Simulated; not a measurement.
NH2 on the 1x1 (100) surface of rock-salt TiN (cut with top plane N + Ti), one in a 2x2 cell, energies for each (36.1 Å²). Energies are against NH3(g) − ½ H2(g), without zero-point or thermal terms; each row is named by its start. No converged result for: 2 more starts.

Host crystal: rock-salt TiN, a metal or without a clear band gap (PBE).

The numbers are results of PBE (plane waves to 420 eV, PAW), not measurements.

Slab: 35 atoms, 6.5 Å thick at the start under the adsorbate (thin: gaps and levels are the slab's own); k 5x5x1, smearing 0.1 eV, dipole-corrected; 16 atoms held, the rest relaxed; each run with such symmetry as its start has; no spin, no spin-orbit, no U, no dispersion correction.

A negative adsorption energy means that the adsorbate is more stable on the surface than in its reference. Starts that drift may end in the same place. Heights count from the host atoms within 0.3 Å of the top one.

```
starting site             E_ads (eV)  height (Å)  nearest host atom (Å)  bonded to  Δ work function (eV)  lateral drift (Å)
------------------------  ----------  ----------  ---------------------  ---------  --------------------  -----------------
hollow N-N-Ti-Ti                   ?        1.84                Ti 2.27       2 Ti                  0.13                0.0
bridge N-Ti (span 2.1 Å)           ?        2.13                Ti 1.95         Ti                     ?                1.1
```

Problem. What belongs in the gaps?

Solution. 
- hollow N-N-Ti-Ti, E_ads (eV): 0.09
- bridge N-Ti (span 2.1 Å), E_ads (eV): -0.15
- bridge N-Ti (span 2.1 Å), Δ work function (eV): 0.19
